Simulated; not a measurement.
System: BSiCN (model structure, started from the AlSiCN type, P3m1, No. 156, 4 atoms in the cell). Method: dielectric-dependent PBEsol hybrid (plane waves, PAW).

Run with plane-wave cutoff 460 eV, 12×12×6 k mesh (along the axes of the cell as run), Fermi–Dirac smearing 0.01 eV, exact-exchange fraction 0.166 as found, scalar-relativistic PAW data made under PBE.

The cell is the one relaxed with PBEsol. Conventional cell: a = 2.8615 Å, b = 2.8615 Å, c = 4.6351 Å, α = 90.00°, β = 90.00°, γ = 120.00°.

```yaml
crystal:
  lattice:
    - [2.86149, 0.00000, 0.00000]
    - [-1.43075, 2.47813, 0.00000]
    - [0.00000, 0.00000, 4.63507]
  atoms:
    - { symbol: B, position: [0.33333, 0.66667, 0.49143] }
    - { symbol: Si, position: [0.66667, 0.33333, 0.00173] }
    - { symbol: C, position: [0.33333, 0.66667, 0.14588] }
    - { symbol: N, position: [0.66667, 0.33333, 0.61095] }
```

Problem. List the 9 lowest band energies at Γ above −25 eV (eV, relative to the valence band maximum), grouping those that round alike.

Solution. At Γ: -19.62, -14.92, -10.71, -2.92 (×2), -1.18, 0.00 (×2), 5.03.

Note: the run warned that its exchange threshold was loose for the stress; the relaxation could raise the start's symmetry but not lower it, so the cell can be a saddle point; cell and atoms aren't relaxed at this level (largest force component 0.16 eV/Å, pressure -3.4 GPa).

A model structure was made by putting elements into a prototype or built by hand; it is no filed structure, need not be a known phase, and can be a saddle point held by its symmetry.

The program is a quantum-chemistry and plane-wave code.
